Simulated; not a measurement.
Here is the system:

```
BaZn
1.0
    3.98326     0.00000     0.00000
    0.00000     3.98326     0.00000
    0.00000     0.00000     3.98326
Ba Zn
1 1
Direct
  0.00000   0.00000   0.00000
  0.50000   0.50000   0.50000
```

These are PBEsol, DFPT electron-phonon coupling, linearised Boltzmann equation (plane waves, PAW, scalar-relativistic) values and carry that method's errors. Cell: relaxed with this functional, without spin-orbit coupling.

What phonon-limited resistivity does this give at 300 K?

24 μΩ·cm.

And the electrons' mean free path at that temperature?

5.6 nm, weighted by the current that each state carries. Wires not much wider than this gain resistivity from their walls.

A metal at this level (no band gap). Only scattering by harmonic phonons is included (no impurities, grain boundaries, electron-electron scattering or thermal expansion). Spin-orbit coupling is left out. The squared frequency of the phonon mode least converged on the k mesh is uncertain by 25 %. Halving the electron mesh (20x20x20) moves the resistivity by up to 1 % at 300 K, the mean free path by up to 2 %. Smearing 0.20 eV; phonons on a 4x4x4 q mesh, which this run doesn't test.

Computed structure, not matched to a measured one here, so possibly hypothetical: BaZn (Pm-3m).
